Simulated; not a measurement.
Take MgSe in the rock salt structure (space group Fm-3m, No. 225; a = 5.4498 Å) as the base.

Levels (PAW): PBEsol (420 eV, no SOC); r2SCAN (500 eV, no SOC).

Its gap is 1.78 eV with PBEsol and 2.50 eV with r2SCAN.

It is then changed as follows: a hydrostatic pressure of 60 GPa.

With PBEsol the gap becomes 2.15 eV.

Problem. If the r2SCAN correction stayed the same, what would the r2SCAN gap be, and what does the r2SCAN run give?

Solution. A rigid correction of +0.72 eV gives 2.87 eV. The r2SCAN run gives 2.76 eV, so the correction itself changes by -0.11 eV.

Single points use the geometry relaxed with PBEsol. Load acts through the strain it causes; cell and atoms are relaxed under it. No phonon test of stability was made. Competing high-pressure phases were not computed.
